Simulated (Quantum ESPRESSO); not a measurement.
Quantum ESPRESSO run on AlV2C (P6_3/mmc, 8 atoms in the cell): self-consistent single point.

Computed with PBE, SSSP 1.1.2 efficiency (PBE) pseudopotentials (plane waves; Quantum ESPRESSO).

```yaml
crystal:
  lattice:
    - [2.88760, 0.00000, 0.00000]
    - [-1.44380, 2.50074, 0.00000]
    - [0.00000, 0.00000, 13.10482]
  atoms:
    - { symbol: Al, position: [0.33333, 0.66667, 0.25000] }
    - { symbol: Al, position: [0.66667, 0.33333, 0.75000] }
    - { symbol: V, position: [0.33333, 0.66667, 0.58638] }
    - { symbol: V, position: [0.66667, 0.33333, 0.41362] }
    - { symbol: V, position: [0.66667, 0.33333, 0.08638] }
    - { symbol: V, position: [0.33333, 0.66667, 0.91362] }
    - { symbol: C, position: [0.00000, 0.00000, 0.00000] }
    - { symbol: C, position: [0.00000, 0.00000, 0.50000] }
```

Reference input (self-consistent single point, DFT, PBE, plane waves, SSSP 1.1.2 efficiency (PBE) pseudopotentials): ecutwfc = 50 Ry; ecutrho = 400 Ry; occupations = smearing; smearing = gaussian; degauss = 0.019992 Ry; K_POINTS = automatic 7 7 2 0 0 0; conv_thr = 1e-10 Ry; mixing_beta = 0.7. This run's input differs from it in these lines:

```diff
@@ -14,5 +14,3 @@
   ecutrho = 400
-  occupations = 'smearing'
-  smearing = 'gaussian'
-  degauss = 0.019992
+  occupations = 'tetrahedra_lin'
 /
```

Output (repeated stretches shortened):

```
     Self-consistent Calculation

     iteration #  1     ecut=    50.00 Ry     beta= 0.70

     negative rho (up, down):  3.847E-03 0.000E+00

     total energy              =    -695.05116723 Ry
     estimated scf accuracy    <       2.29886131 Ry

     iteration #  2     ecut=    50.00 Ry     beta= 0.70

     negative rho (up, down):  3.195E-03 0.000E+00

     total energy              =    -694.41408813 Ry
     estimated scf accuracy    <      13.33507564 Ry

     iteration #  3     ecut=    50.00 Ry     beta= 0.70

     negative rho (up, down):  3.027E-03 0.000E+00

     total energy              =    -696.41116718 Ry
     estimated scf accuracy    <       0.42922271 Ry

   [... 10 blocks of this kind left out ...]

     iteration # 14     ecut=    50.00 Ry     beta= 0.70

     negative rho (up, down):  3.423E-03 0.000E+00

     total energy              =    -696.48856340 Ry
     estimated scf accuracy    <          7.8E-10 Ry

     iteration # 15     ecut=    50.00 Ry     beta= 0.70

     negative rho (up, down):  3.423E-03 0.000E+00
     End of self-consistent calculation

     the Fermi energy is    13.9740 ev

!    total energy              =    -696.48856340 Ry
     estimated scf accuracy    <          6.5E-11 Ry

     convergence has been achieved in  15 iterations

     negative rho (up, down):  3.423E-03 0.000E+00

     Forces acting on atoms (cartesian axes, Ry/au):

     atom    1 type  1   force =     0.00000000   -0.00000000   -0.00000000
     atom    2 type  1   force =     0.00000000    0.00000000    0.00000000
     atom    3 type  2   force =     0.00000000    0.00000000   -0.00856952
     atom    4 type  2   force =     0.00000000   -0.00000000    0.00856952
     atom    5 type  2   force =     0.00000000   -0.00000000   -0.00856952
     atom    6 type  2   force =     0.00000000    0.00000000    0.00856952
   [... lines left out ...]
     Total force =     0.017139     Total SCF correction =     0.000024
   [... lines left out ...]

     negative rho (up, down):  3.423E-03 0.000E+00
          total   stress  (Ry/bohr**3)                   (kbar)     P=       22.61
   0.00017330  -0.00000000  -0.00000000           25.49       -0.00       -0.00
  -0.00000000   0.00017330   0.00000000           -0.00       25.49        0.00
   0.00000000   0.00000000   0.00011454            0.00        0.00       16.85

   JOB DONE.
```

The run converged in 15 iterations. Against the reference run the free energy goes up by 28.2 meV/atom, the pressure stays near 2.26 GPa while the zz stress (positive for compression) goes from 1.35 to 1.68 GPa and the largest force goes from 0.247 to 0.220 eV/Å. Most of the energy rise is the smearing's entropy term (−TS), which the reference's free energy includes and the tetrahedron run lacks. The shifts in force and stress are numerical, not physical: the 7 × 7 × 2 mesh is coarse, and Quantum ESPRESSO advises against forces and stresses with tetrahedra.

The starting cell comes from a database of computed structures (which also holds hypothetical and non-ambient phases and stackings), without a prior relaxation at this level. Spin polarisation is off.

Cost on one core of a shared machine: roughly 60 s.
